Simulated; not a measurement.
## rocksalt SrO (Fm-3m), hydrostatic pressure: does the functional matter?

```xyz
2
Lattice="0.0000 2.5612 2.5612 2.5612 0.0000 2.5612 2.5612 2.5612 0.0000" Properties=species:S:1:pos:R:3 pbc="T T T"
Sr     0.0000     0.0000     0.0000
O      2.5612     2.5612     2.5612
```

The cells are shared (cell and atoms relaxed with PBEsol, then loaded; tension negative); 2 levels.

```
Level   gap at -5.40 GPa (eV)  gap unloaded (eV)  gap at 10.80 GPa (eV)
------  ---------------------  -----------------  ---------------------
PBE                     3.334              3.308                  3.223
r2SCAN                  3.812              3.791                  3.705
```

Which carries over between levels, the gap or its change?

Loaded minus unloaded: PBE 0.026 and -0.085 eV; r2SCAN 0.021 and -0.086 eV. The unloaded gaps spread over 0.483 eV and the shifts over 0.005 eV, so the levels agree better on the shift. Adding the shifts of PBE to the unloaded gap of r2SCAN gives 3.817 and 3.706 eV, against 3.812 and 3.705 eV computed.

 Gaps are resolved to about 0.01 eV; the mean electron masses of the levels agree within half at each load. Every relaxation keeps the rocksalt phase, so a transition, a distortion that breaks the symmetry or fracture can't show.
